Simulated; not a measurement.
Starting geometry of a relaxation of a model of amorphous W₁₆Si₃₂, as a machine-learned potential (CHGNet) left it. It is a model cell: composition and starting density were chosen by hand, and all elements were melted together.

```
WSi2
1.0
    8.92322     0.00000     0.00000
    0.00000     8.92322     0.00000
    0.00000     0.00000     8.92322
W Si
16 32
Direct
  0.58674   0.19620   0.66155
  0.23587   0.81751   0.64785
  0.62254   0.63845   0.26063
  0.10863   0.21797   0.00394
  0.22649   0.27429   0.29966
  0.05960   0.71795   0.14671
  0.91058   0.96238   0.98868
  0.71311   0.79972   0.54220
  0.65176   0.10092   0.13719
  0.06047   0.10215   0.71551
  0.91919   0.47417   0.91741
  0.00672   0.58125   0.62131
  0.23647   0.91140   0.95459
  0.73549   0.31626   0.38722
  0.54041   0.56289   0.95564
  0.00976   0.87281   0.44278
  0.83201   0.08343   0.53844
  0.34719   0.69405   0.12097
  0.69485   0.96236   0.79371
  0.91830   0.17286   0.21690
  0.80598   0.87360   0.24626
  0.53370   0.27383   0.93670
  0.94564   0.84207   0.72626
  0.33818   0.08840   0.75808
  0.46049   0.42355   0.30690
  0.15686   0.37594   0.77046
  0.49134   0.16026   0.38282
  0.81056   0.37120   0.66604
  0.89061   0.60459   0.36318
  0.78781   0.70306   0.02935
  0.52266   0.87086   0.98962
  0.47633   0.94818   0.56497
  0.81378   0.20552   0.88949
  0.52943   0.89566   0.30533
  0.31027   0.41124   0.05185
  0.25046   0.48182   0.50549
  0.14392   0.65230   0.87216
  0.13097   0.99863   0.20780
  0.22885   0.05905   0.48303
  0.60762   0.53018   0.52440
  0.74666   0.62827   0.76068
  0.02393   0.43974   0.18451
  0.47943   0.69778   0.71150
  0.71586   0.39502   0.11337
  0.02400   0.30239   0.50330
  0.42386   0.42720   0.71336
  0.24411   0.71756   0.37606
  0.36870   0.12158   0.09476
```

These are PBE, scalar-relativistic without spin-orbit coupling (plane waves to 420 eV, PAW) values and carry that method's errors. Sampling: one k-point at (1/4, 1/4, 1/4); Fermi-Dirac width 0.1 eV; no spin polarisation. One k-point is coarse where levels lie close to the Fermi energy, as here: forces can move by some tenths of an eV/Å on a denser mesh. The cell may change its volume, not its shape.

Bonds are counted up to W-W 3.44 Å, W-Si 3.36 Å, Si-Si 2.74 Å.

Task: What does the relaxation do?

Result: The energy falls by 57 meV/atom in 24 steps, and the largest force component goes from 1.05 to 0.026 eV/Å. Self-consistency was reached. The volume changes by +1.6 %, to 721.9 Å³ (the energy change holds a step of up to some meV/atom where a fresh plane-wave basis is taken at the new cell). Stress components of up to 1.1 GPa stay. Mean coordination at one set of cut-offs (metal atoms count anions alone where O, N, F or Cl are present): W 12.00 to 12.06, Si 7.44 to 7.53.

Task: Which 6 atoms move most, and how (Å, apart from the cell's own change and a common shift)?

Result: 
```json
[
 {"atom": "Si35", "dx": "-0.59", "dy": "0.62", "dz": "-0.06"},
 {"atom": "Si37", "dx": "-0.57", "dy": "0.49", "dz": "-0.12"},
 {"atom": "Si43", "dx": "0.08", "dy": "0.51", "dz": "0.34"},
 {"atom": "Si47", "dx": "-0.45", "dy": "-0.21", "dz": "0.31"},
 {"atom": "Si33", "dx": "0.33", "dy": "-0.02", "dz": "0.47"},
 {"atom": "Si25", "dx": "-0.29", "dy": "0.24", "dz": "-0.42"}
]
```
